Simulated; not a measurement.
Cost and result by functional for the ionisation potential of the (100) surface of zinc-blende AlSb in its 1x1 cell (cut with top plane Sb, bottom plane Sb), relaxed from an ideal cut (the real face may reconstruct), outermost plane spacing 1.56 Å in the ideal cut (one of several cuts of this face), with 1 Sb a cell over the bulk's ratio, in the program (plane waves, PAW). Single points on the PBE structure, on one kind of machine; costs are rough ratios of the slab run's core time (references not counted) to the cheapest single point. r2SCAN's cost holds its higher cutoff (500 against 420 eV). Differences are taken against r2SCAN for comparison alone: no measured value is at hand, so the table doesn't rank accuracy.

Slab: 9 atoms, Al4Sb5, 12.4 Å thick at the start; k 6x6x1, smearing 0.025 eV, dipole-corrected; all atoms relaxed; start symmetry kept, larger cells not searched; spin-polarised from one start with parallel moments (other orders not tried), no spin-orbit, no U. The slab shows no gap on its mesh. The starting moment vanished. These notes are the PBE run's. r2SCAN: The program's check for a lower electronic state was not made.

| functional | relative cost | ionisation potential (eV) | less r2SCAN (eV) |
|---|---|---|---|
| PBEsol | 1 | 5.34 | -0.26 |
| LDA | 1 | 5.51 | -0.09 |
| RPBE | 1 | 5.24 | -0.36 |
| r2SCAN | 3 | 5.60 | 0.00 |
| PBE (the relaxed run's value) | – | 5.30 | -0.30 |

The values span 0.36 eV, while the single points' costs differ by a factor of roughly 3. Differences are of unrounded values.

The program is a code for electronic structure.
